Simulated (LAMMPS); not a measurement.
MD from the melt across the composition of Au (fcc) with a share x of Au sites Pd; each row has its own temperature.

Model: classical MD, pair style eam, the elements' _u3.eam files (universal-3 set of Foiles, Baskes and Daw), run in LAMMPS.

```json
[
 {"x": "0.25", "volume": "18.923 ± 0.003 Å³/atom", "state": "liquid", "enthalpy": "-3.2318 ± 0.0003 eV/atom", "self-diffusion coefficient of Au (not corrected for cell size)": "(7.4 ± 0.1) × 10^-5 cm²/s", "T (K)": "2040"},
 {"x": "0.5", "volume": "18.312 ± 0.002 Å³/atom", "state": "liquid", "enthalpy": "-3.1818 ± 0.0004 eV/atom", "self-diffusion coefficient of Au (not corrected for cell size)": "(8.15 ± 0.05) × 10^-5 cm²/s", "T (K)": "2210"},
 {"x": "0.75", "volume": "17.769 ± 0.004 Å³/atom", "state": "liquid", "enthalpy": "-3.1091 ± 0.0006 eV/atom", "self-diffusion coefficient of Au (not corrected for cell size)": "(9.4 ± 0.2) × 10^-5 cm²/s", "T (K)": "2390"}
]
```

Caution: a run this short can hold a crystal over, or a liquid under, the potential's own melting point, which these runs don't give.

States go by the mean squared displacement: a species diffuses where it passes 1.5 Å², still rises and gives D over 1e-6 cm²/s; a crystal has left its structure where atoms lie 0.35 Å off their sites on average or a cubic box changes its shape by 3 %, or the axial ratios of another lie 8 % off the starting cell's, which the potential's own relaxation can also do.

Errors of D are the spread over four groups of atoms in one short run; a floor of about 5 %, a picked value, is safer.

Errors shown are sampling errors alone.
